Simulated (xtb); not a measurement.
xtb 6.7.1, GFN2-xTB: Cr(NtBu)(S)(OH)(Me) (CC(C)(C)[N]=[Cr]([CH3])([OH])=[S]), 22 atoms. The geometry is a generated start, not checked to be a minimum at this level.

```
Property                                                                                                        Value
------------------------  -------------------------------------------------------------------------------------------
method                                                                                                       GFN2-xTB
--acc                                                                                                     1 (default)
--etemp (K)                                                                                             300 (default)
detailed input (--input)  none: ANC optimiser, Lindh (1995) Hessian, microcycle=20, maxdispl=1.0, hlow=0.01 (default)
basis functions                                                                                                    61
valence electrons                                                                                                  56
```

```xyz
22

Cr     0.1904     0.5896     1.8504
N      0.1415     0.1748     0.2772
C      0.2385    -0.0232    -1.1000
C     -1.1149     0.2466    -1.7818
C      1.2981     0.9668    -1.6265
C      0.7023    -1.4669    -1.3699
H     -1.0202     0.1537    -2.8610
H     -1.8558    -0.4661    -1.4278
H     -1.4547     1.2512    -1.5384
H      1.4278     0.8443    -2.6985
H      0.9831     1.9873    -1.4165
H      2.2435     0.7814    -1.1221
H      0.8999    -1.6103    -2.4283
H      1.6071    -1.6611    -0.7991
H     -0.0649    -2.1668    -1.0488
S      1.9682    -0.1650     2.6098
O     -0.3349     1.9907     2.6038
H     -0.6327     2.8203     2.9752
C     -1.1203    -0.8717     2.6062
H     -0.8576    -1.8932     2.3322
H     -2.1413    -0.6799     2.2667
H     -1.1031    -0.8026     3.6969
```

Charge 0 and multiplicity 1 are set for this test and not shown to be the ground state.

The structure is relaxed from this start with --opt LEVEL for the levels crude, sloppy, loose, lax, normal, tight, vtight, extreme, once each. Up to the end of the extreme run atoms move by at most 0.13 Å along an axis.

Choose the cheapest level whose final energy lies within 1 meV of that of extreme.

normal: 9 cycles against 44, ending 0.49 meV above.

```csv
level,cycles,energy above the extreme run (meV),gradient norm (eV/Å)
crude,1,3.6,0.11
sloppy,1,3.6,0.11
loose,1,3.6,0.11
lax,1,3.6,0.11
normal,9,0.49,0.027
tight,13,0.34,0.017
vtight,44,under 0.01,0.0028
extreme,44,—,0.0028
```
